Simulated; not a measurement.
The starting structures come from a database of crystals and need not be the phases stable at ambient conditions.

 Where the default PAW files enter, the runs use the earlier of the program's two default sets.

Data:

```yaml
crystal:
  lattice:
    - [3.86348, 0.00000, 0.00000]
    - [-1.93174, 3.34587, 0.00000]
    - [0.00000, 0.00000, 6.34144]
  atoms:
    - { symbol: Al, position: [0.33333, 0.66667, 0.00007] }
    - { symbol: Al, position: [0.66667, 0.33333, 0.50007] }
    - { symbol: P, position: [0.33333, 0.66667, 0.37493] }
    - { symbol: P, position: [0.66667, 0.33333, 0.87493] }
```

Space group of this cell: P6_3mc, wurtzite. The cell is taken as given.

Level of theory: PBEsol (plane waves, PAW).

The current runs along the normal of the first two printed vectors; no spin-orbit coupling. Scaled by the factor s: the length along the current (ions clamped). Meshes 12×12×6 and 12×12 across the current in all rows.

```json
[
 {"s": "0.97", "mean pressure (GPa)": "2.8", "slowest mid-gap decay constant κ (1/Å)": "?"},
 {"s": "1.00", "mean pressure (GPa)": "-0.1", "slowest mid-gap decay constant κ (1/Å)": "0.156"},
 {"s": "1.03", "mean pressure (GPa)": "-2.5", "slowest mid-gap decay constant κ (1/Å)": "0.146"}
]
```

Q: Take the slope of the slowest mid-gap decay constant κ against ln s from the two given rows, extrapolate to s = 0.97, and say what the run there gives.

A: Slope = (0.146 − 0.156) / ln 1.03 = -0.338 1/Å. The line gives 0.156 + (-0.338) × ln 0.97 = 0.166 1/Å. The run gives 0.162 1/Å, 0.004 1/Å under the line, 42 % of the predicted step.
